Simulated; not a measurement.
A stack in vacuum: 4 layers of silicene, started at parallel, no shift (each atom straight above its like in the layer below, so that the atoms of facing planes are staggered; silicene a predicted or substrate-bound sheet, here free).

The numbers are results of PBE+D3(BJ) (plane waves to 420 eV, PAW), not measurements. Spin–orbit coupling is left out. Its k-point mesh 12×12×1, Fermi–Dirac width 0.05 eV. A dipole correction is on. The in-plane cell is fixed at 3.85 Å, and the relaxation kept the starting registry, where sideways forces vanish by symmetry; a shifted stack may lie lower.

Task: Predict its spacing.

Result: gap between facing atomic planes: 2.40, 2.44, 2.40 Å
step of the vacuum level across the stack (top less bottom): 0.00 eV
work functions of the lower and upper faces: 4.41 and 4.41 eV
